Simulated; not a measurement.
# Effect of O interstitial (started 2.31 Å from the nearest host atom), symmetric start on hypothetical fluorite TeO2

Start from a 12-atom supercell of TeO2 in the fluorite structure (space group Fm-3m, No. 225; a = 5.335 Å; a hypothetical phase, not in the database extracts checked) at its relaxed geometry.

Modification: one O atom is added in an open site, starting 2.31 Å from the nearest host atom, atoms relaxed at fixed cell.

All numbers come from an electronic-structure code, r2SCAN, PAW, cutoff 500 eV, no spin-orbit coupling. k-mesh 5×5×5 (Γ-centred); smearing 0.01 eV (Fermi–Dirac).

* **Largest displacement of a host atom from its site in the perfect cell**: 0.19 Å
* **Final site of the added atom**: 6 Te at 2.67 Å (octahedral), with 8 O atoms nearer, at 2.50 Å

Final structure:

```
Te4O9
1.0
   -5.33522     0.00000     0.00000
    0.00000     0.00000     5.33522
    0.00000     5.33522     0.00000
Te O
4 9
Cartesian
  0.00000   0.00000   0.00000
 -2.66761   2.66761   0.00000
 -2.66761   0.00000   2.66761
  0.00000   2.66761   2.66761
 -3.89301   1.22540   1.44221
 -1.44221   4.10982   1.44221
 -1.44221   1.22540   3.89301
 -3.89301   4.10982   3.89301
 -1.44221   4.10982   3.89301
 -3.89301   1.22540   3.89301
 -3.89301   4.10982   1.44221
 -1.44221   1.22540   1.44221
  0.00000   2.66761   0.00000
```

A lower-lying magnetic state of the defect cell was not ruled out. In so small a cell the defect repeats every few ångströms: this is an ordered compound, not a dilute defect. The defect started on the symmetric site and kept its symmetry, so it may sit on a saddle. Seeded moments were not kept for O interstitial (started 2.31 Å from the nearest host atom). The defect cell is spin-polarised and ends with 0.0 μB.
